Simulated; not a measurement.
A periodic model of amorphous Ni$_{24}$Si$_{24}$: The frame is taken from the quench, at a set temperature of 300 K (mean kinetic temperature of the stretch 303 K), run with the CHGNet potential and a short-range wall. The volume is set by the preparation, not predicted. It is a model cell: composition and starting density were chosen by hand, and all elements were melted together. Levels lie close to the Fermi energy in this frame, and no moments were tried. The stretch lasted under a few ps.

```yaml
crystal:
  lattice:
    - [8.51230, 0.00000, 0.00000]
    - [0.00000, 8.51230, 0.00000]
    - [0.00000, 0.00000, 8.51230]
  atoms:
    - { symbol: Ni, position: [0.19961, 0.12313, 0.77741] }
    - { symbol: Ni, position: [0.58710, 0.35397, 0.80194] }
    - { symbol: Ni, position: [0.66977, 0.39041, 0.50174] }
    - { symbol: Ni, position: [0.56144, 0.83074, 0.89939] }
    - { symbol: Ni, position: [0.14558, 0.70839, 0.17486] }
    - { symbol: Ni, position: [0.90280, 0.16342, 0.84713] }
    - { symbol: Ni, position: [0.23311, 0.24398, 0.21939] }
    - { symbol: Ni, position: [0.02946, 0.98196, 0.30336] }
    - { symbol: Ni, position: [0.04406, 0.32768, 0.64806] }
    - { symbol: Ni, position: [0.70312, 0.67535, 0.34267] }
    - { symbol: Ni, position: [0.21274, 0.58680, 0.56050] }
    - { symbol: Ni, position: [0.39315, 0.12798, 0.99111] }
    - { symbol: Ni, position: [0.53288, 0.15983, 0.60362] }
    - { symbol: Ni, position: [0.34519, 0.52386, 0.27515] }
    - { symbol: Ni, position: [0.18799, 0.89203, 0.57033] }
    - { symbol: Ni, position: [0.40059, 0.56296, 0.79578] }
    - { symbol: Ni, position: [0.75380, 0.93602, 0.69429] }
    - { symbol: Ni, position: [0.93786, 0.27893, 0.37041] }
    - { symbol: Ni, position: [0.40659, 0.01481, 0.35868] }
    - { symbol: Ni, position: [0.60899, 0.12451, 0.18555] }
    - { symbol: Ni, position: [0.64608, 0.59487, 0.05745] }
    - { symbol: Ni, position: [0.96868, 0.54999, 0.01753] }
    - { symbol: Ni, position: [0.24618, 0.85532, 0.90022] }
    - { symbol: Ni, position: [0.71228, 0.64482, 0.65345] }
    - { symbol: Si, position: [0.83899, 0.44020, 0.79770] }
    - { symbol: Si, position: [0.46885, 0.39454, 0.05732] }
    - { symbol: Si, position: [0.00857, 0.91643, 0.76904] }
    - { symbol: Si, position: [0.47292, 0.28080, 0.35013] }
    - { symbol: Si, position: [0.94074, 0.81621, 0.51024] }
    - { symbol: Si, position: [0.41633, 0.97639, 0.74290] }
    - { symbol: Si, position: [0.07705, 0.46850, 0.26526] }
    - { symbol: Si, position: [0.30663, 0.76747, 0.37466] }
    - { symbol: Si, position: [0.59523, 0.85662, 0.16104] }
    - { symbol: Si, position: [0.17917, 0.15102, 0.47635] }
    - { symbol: Si, position: [0.65970, 0.09802, 0.91891] }
    - { symbol: Si, position: [0.12782, 0.62739, 0.80603] }
    - { symbol: Si, position: [0.88749, 0.77747, 0.17782] }
    - { symbol: Si, position: [0.59497, 0.87337, 0.47994] }
    - { symbol: Si, position: [0.32678, 0.33932, 0.68289] }
    - { symbol: Si, position: [0.49559, 0.60018, 0.53400] }
    - { symbol: Si, position: [0.81003, 0.18917, 0.59227] }
    - { symbol: Si, position: [0.80444, 0.75319, 0.88434] }
    - { symbol: Si, position: [0.22644, 0.97921, 0.14083] }
    - { symbol: Si, position: [0.38455, 0.66981, 0.04445] }
    - { symbol: Si, position: [0.08570, 0.29899, 0.99873] }
    - { symbol: Si, position: [0.92906, 0.52308, 0.52307] }
    - { symbol: Si, position: [0.72883, 0.39278, 0.23130] }
    - { symbol: Si, position: [0.87684, 0.12189, 0.13175] }
```

The numbers are results of PBE, scalar-relativistic without spin-orbit coupling (plane waves to 420 eV, PAW), not measurements. Sampling: one k-point at (1/4, 1/4, 1/4); Fermi-Dirac width 0.1 eV; no spin polarisation. One k-point is coarse where levels lie close to the Fermi energy, as here: forces can move by some tenths of an eV/Å on a denser mesh.

Question: What static pressure (without the ions' kinetic part) does the frame have on this sampling and cutoff?

Answer: 0.04 GPa

Question: Give the DFT forces beside those of the CHGNet potential, and the mean absolute difference of the components.

Answer: 
```json
[
 {"atom": "Ni1", "Fx": "-0.75", "Fy": "0.06", "Fz": "-0.14", "Fx CHGNet": "-0.69", "Fy CHGNet": "0.36", "Fz CHGNet": "0.01"},
 {"atom": "Ni2", "Fx": "0.26", "Fy": "-0.84", "Fz": "0.74", "Fx CHGNet": "0.46", "Fy CHGNet": "-0.31", "Fz CHGNet": "0.48"},
 {"atom": "Ni3", "Fx": "0.20", "Fy": "1.24", "Fz": "-0.61", "Fx CHGNet": "0.31", "Fy CHGNet": "0.84", "Fz CHGNet": "-0.54"},
 {"atom": "Ni4", "Fx": "-0.89", "Fy": "-0.16", "Fz": "0.15", "Fx CHGNet": "-0.80", "Fy CHGNet": "-0.04", "Fz CHGNet": "-0.12"},
 {"atom": "Ni5", "Fx": "0.32", "Fy": "1.01", "Fz": "-0.63", "Fx CHGNet": "0.12", "Fy CHGNet": "1.25", "Fz CHGNet": "-0.41"},
 {"atom": "Ni6", "Fx": "0.22", "Fy": "0.22", "Fz": "0.80", "Fx CHGNet": "0.28", "Fy CHGNet": "-0.15", "Fz CHGNet": "0.40"},
 {"atom": "Ni7", "Fx": "-0.07", "Fy": "-0.20", "Fz": "0.22", "Fx CHGNet": "-0.20", "Fy CHGNet": "-0.03", "Fz CHGNet": "0.22"},
 {"atom": "Ni8", "Fx": "-0.40", "Fy": "-0.18", "Fz": "0.56", "Fx CHGNet": "-0.43", "Fy CHGNet": "-0.09", "Fz CHGNet": "0.31"},
 {"atom": "Ni9", "Fx": "0.92", "Fy": "0.05", "Fz": "0.14", "Fx CHGNet": "0.70", "Fy CHGNet": "0.30", "Fz CHGNet": "0.09"},
 {"atom": "Ni10", "Fx": "0.27", "Fy": "-0.41", "Fz": "0.25", "Fx CHGNet": "0.11", "Fy CHGNet": "-0.43", "Fz CHGNet": "0.10"},
 {"atom": "Ni11", "Fx": "-0.20", "Fy": "-0.68", "Fz": "-0.08", "Fx CHGNet": "-0.01", "Fy CHGNet": "-0.59", "Fz CHGNet": "-0.14"},
 {"atom": "Ni12", "Fx": "0.21", "Fy": "0.61", "Fz": "-0.33", "Fx CHGNet": "0.15", "Fy CHGNet": "0.25", "Fz CHGNet": "-0.34"},
 {"atom": "Ni13", "Fx": "-0.24", "Fy": "-0.67", "Fz": "-0.96", "Fx CHGNet": "-0.18", "Fy CHGNet": "-0.49", "Fz CHGNet": "-0.74"},
 {"atom": "Ni14", "Fx": "0.69", "Fy": "-0.57", "Fz": "0.38", "Fx CHGNet": "0.47", "Fy CHGNet": "-0.74", "Fz CHGNet": "0.41"},
 {"atom": "Ni15", "Fx": "0.29", "Fy": "0.54", "Fz": "0.34", "Fx CHGNet": "0.43", "Fy CHGNet": "0.44", "Fz CHGNet": "0.33"},
 {"atom": "Ni16", "Fx": "-0.28", "Fy": "1.18", "Fz": "0.23", "Fx CHGNet": "-0.04", "Fy CHGNet": "1.11", "Fz CHGNet": "0.50"},
 {"atom": "Ni17", "Fx": "-0.71", "Fy": "0.90", "Fz": "-0.60", "Fx CHGNet": "-0.44", "Fy CHGNet": "0.61", "Fz CHGNet": "-0.44"},
 {"atom": "Ni18", "Fx": "-0.29", "Fy": "-0.65", "Fz": "-0.26", "Fx CHGNet": "-0.14", "Fy CHGNet": "-0.74", "Fz CHGNet": "-0.15"},
 {"atom": "Ni19", "Fx": "-0.50", "Fy": "0.02", "Fz": "-0.13", "Fx CHGNet": "-0.34", "Fy CHGNet": "0.09", "Fz CHGNet": "0.12"},
 {"atom": "Ni20", "Fx": "0.88", "Fy": "0.12", "Fz": "-0.59", "Fx CHGNet": "0.71", "Fy CHGNet": "0.37", "Fz CHGNet": "-0.31"},
 {"atom": "Ni21", "Fx": "0.86", "Fy": "-0.55", "Fz": "0.11", "Fx CHGNet": "0.86", "Fy CHGNet": "-0.41", "Fz CHGNet": "0.28"},
 {"atom": "Ni22", "Fx": "-0.83", "Fy": "-0.24", "Fz": "-0.82", "Fx CHGNet": "-0.65", "Fy CHGNet": "-0.07", "Fz CHGNet": "-0.59"},
 {"atom": "Ni23", "Fx": "0.17", "Fy": "-0.43", "Fz": "0.01", "Fx CHGNet": "-0.06", "Fy CHGNet": "-0.42", "Fz CHGNet": "0.16"},
 {"atom": "Ni24", "Fx": "0.84", "Fy": "0.08", "Fz": "0.28", "Fx CHGNet": "0.62", "Fy CHGNet": "0.01", "Fz CHGNet": "0.12"},
 {"atom": "Si25", "Fx": "0.25", "Fy": "0.53", "Fz": "0.54", "Fx CHGNet": "0.13", "Fy CHGNet": "0.21", "Fz CHGNet": "0.47"},
 {"atom": "Si26", "Fx": "-0.12", "Fy": "-1.24", "Fz": "-0.40", "Fx CHGNet": "-0.31", "Fy CHGNet": "-0.79", "Fz CHGNet": "-0.48"},
 {"atom": "Si27", "Fx": "0.48", "Fy": "0.73", "Fz": "1.11", "Fx CHGNet": "0.53", "Fy CHGNet": "0.55", "Fz CHGNet": "0.48"},
 {"atom": "Si28", "Fx": "-0.51", "Fy": "0.63", "Fz": "1.03", "Fx CHGNet": "-0.01", "Fy CHGNet": "0.03", "Fz CHGNet": "0.28"},
 {"atom": "Si29", "Fx": "-0.92", "Fy": "-0.29", "Fz": "-0.67", "Fx CHGNet": "-0.56", "Fy CHGNet": "0.02", "Fz CHGNet": "-0.35"},
 {"atom": "Si30", "Fx": "0.01", "Fy": "0.23", "Fz": "-0.49", "Fx CHGNet": "0.01", "Fy CHGNet": "0.11", "Fz CHGNet": "-0.48"},
 {"atom": "Si31", "Fx": "0.73", "Fy": "0.67", "Fz": "-0.62", "Fx CHGNet": "0.45", "Fy CHGNet": "0.24", "Fz CHGNet": "-0.51"},
 {"atom": "Si32", "Fx": "0.27", "Fy": "-0.03", "Fz": "0.01", "Fx CHGNet": "-0.15", "Fy CHGNet": "0.00", "Fz CHGNet": "0.16"},
 {"atom": "Si33", "Fx": "0.28", "Fy": "0.51", "Fz": "1.01", "Fx CHGNet": "-0.09", "Fy CHGNet": "0.21", "Fz CHGNet": "0.63"},
 {"atom": "Si34", "Fx": "-0.32", "Fy": "0.05", "Fz": "0.56", "Fx CHGNet": "-0.25", "Fy CHGNet": "-0.20", "Fz CHGNet": "0.13"},
 {"atom": "Si35", "Fx": "-0.84", "Fy": "0.00", "Fz": "-0.35", "Fx CHGNet": "-0.44", "Fy CHGNet": "0.02", "Fz CHGNet": "-0.08"},
 {"atom": "Si36", "Fx": "0.25", "Fy": "-0.35", "Fz": "0.97", "Fx CHGNet": "0.31", "Fy CHGNet": "0.07", "Fz CHGNet": "0.58"},
 {"atom": "Si37", "Fx": "0.13", "Fy": "0.20", "Fz": "-0.19", "Fx CHGNet": "0.17", "Fy CHGNet": "-0.29", "Fz CHGNet": "-0.18"},
 {"atom": "Si38", "Fx": "0.12", "Fy": "0.61", "Fz": "0.54", "Fx CHGNet": "0.15", "Fy CHGNet": "0.50", "Fz CHGNet": "0.52"},
 {"atom": "Si39", "Fx": "0.01", "Fy": "-0.11", "Fz": "0.00", "Fx CHGNet": "-0.06", "Fy CHGNet": "-0.11", "Fz CHGNet": "-0.02"},
 {"atom": "Si40", "Fx": "-1.87", "Fy": "-0.65", "Fz": "-0.84", "Fx CHGNet": "-1.28", "Fy CHGNet": "-0.61", "Fz CHGNet": "-0.41"},
 {"atom": "Si41", "Fx": "0.00", "Fy": "-0.94", "Fz": "0.43", "Fx CHGNet": "-0.24", "Fy CHGNet": "-0.39", "Fz CHGNet": "0.26"},
 {"atom": "Si42", "Fx": "1.36", "Fy": "-0.98", "Fz": "0.84", "Fx CHGNet": "0.62", "Fy CHGNet": "-1.01", "Fz CHGNet": "0.49"},
 {"atom": "Si43", "Fx": "0.64", "Fy": "-0.33", "Fz": "-0.85", "Fx CHGNet": "0.42", "Fy CHGNet": "-0.20", "Fz CHGNet": "-0.41"},
 {"atom": "Si44", "Fx": "-0.77", "Fy": "0.19", "Fz": "0.02", "Fx CHGNet": "-0.33", "Fy CHGNet": "0.22", "Fz CHGNet": "-0.15"},
 {"atom": "Si45", "Fx": "0.21", "Fy": "-0.22", "Fz": "-1.07", "Fx CHGNet": "0.10", "Fy CHGNet": "-0.29", "Fz CHGNet": "-0.50"},
 {"atom": "Si46", "Fx": "-0.13", "Fy": "0.55", "Fz": "-0.50", "Fx CHGNet": "-0.06", "Fy CHGNet": "0.31", "Fz CHGNet": "-0.31"},
 {"atom": "Si47", "Fx": "-0.15", "Fy": "0.02", "Fz": "-0.22", "Fx CHGNet": "-0.17", "Fy CHGNet": "0.13", "Fz CHGNet": "-0.12"},
 {"atom": "Si48", "Fx": "-0.09", "Fy": "-0.20", "Fz": "0.10", "Fx CHGNet": "-0.14", "Fy CHGNet": "0.14", "Fz CHGNet": "0.30"}
]
```
(forces in eV/Å)
Mean absolute difference 0.204 eV/Å against an r.m.s. DFT component of 0.58 eV/Å.
